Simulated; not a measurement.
Structures of equal composition on the (100) surface of rock-salt TaC: Sc on all Ta sites of the second plane; Sc on all Ta sites of the top plane. The slabs share one bottom face, and each structure is named by its start. These are constructed structures in small cells; real faces may alloy, dewet or reconstruct in larger ones, and not all known structures of the face are among them. Slabs of six atomic planes, Fermi-Dirac smearing of 0.1 eV. Bottom of the slabs: a bare face, its two planes held. Relaxed from the named starts with such symmetry as they have, on meshes of like density; energies extrapolated to zero smearing; no spin-orbit coupling, no U. Spin-polarised runs, if any, are marked in brackets, and their order is one that fits the cell; the others ran without spin.

Host crystal: rock-salt TaC, a metal or without a clear band gap (PBE).

Computed with PBE (plane waves to 420 eV, PAW).

### Question
Rank these by energy per 1x1 cell (lowest first), as PBE gives it.

### Answer
Sc on all Ta sites of the second plane (0.000 eV), Sc on all Ta sites of the top plane (0.388 eV)
